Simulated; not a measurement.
BaF2 (Pnma, No. 62, 12 atoms in the cell; start mp-555585; a measured phase of this formula has another space group)

These are HSE06 (plane waves, PAW) values and carry that method's errors.

Run with plane-wave cutoff 460 eV, 4×6×4 k mesh (along the axes of the cell as run), Fermi–Dirac smearing 0.01 eV, scalar-relativistic PAW data made under PBE.

Cell (relaxed with PBEsol):

```cif
data_Ba4F8
_chemical_formula_sum 'Ba4 F8'
_space_group_name_H-M_alt 'Pnma'
_space_group_IT_number 62
_space_group_name_Hall '-P 2ac 2n'
_cell_length_a 6.64430
_cell_length_b 4.01257
_cell_length_c 7.85785
_cell_angle_alpha 90.000
_cell_angle_beta 90.000
_cell_angle_gamma 90.000
loop_
_space_group_symop_operation_xyz
  'x, y, z'
  '-x, -y, -z'
  '-x+1/2, -y, z+1/2'
  'x+1/2, y, -z+1/2'
  'x+1/2, -y+1/2, -z+1/2'
  '-x+1/2, y+1/2, z+1/2'
  '-x, y+1/2, -z'
  'x, -y+1/2, z'
loop_
_atom_site_label
_atom_site_type_symbol
_atom_site_symmetry_multiplicity
_atom_site_Wyckoff_symbol
_atom_site_fract_x
_atom_site_fract_y
_atom_site_fract_z
_atom_site_occupancy
Ba1 Ba 4 c 0.24981 0.75000 0.11449 1
F1 F 4 c 0.02780 0.25000 0.33298 1
F2 F 4 c 0.14120 0.25000 0.92969 1
```

```yaml
band_gap: 9.20 eV (on the SCF k mesh)
```

Note: cell and atoms aren't relaxed at this level (largest force component 0.04 eV/Å, pressure 2.4 GPa).

Spin–orbit coupling is not included.

The computed numbers hold no vibrational or temperature effects.

The result took about 21 core-minutes (a rough figure).

A start named mp-… is a Materials Project structure, which need not be a measured phase.
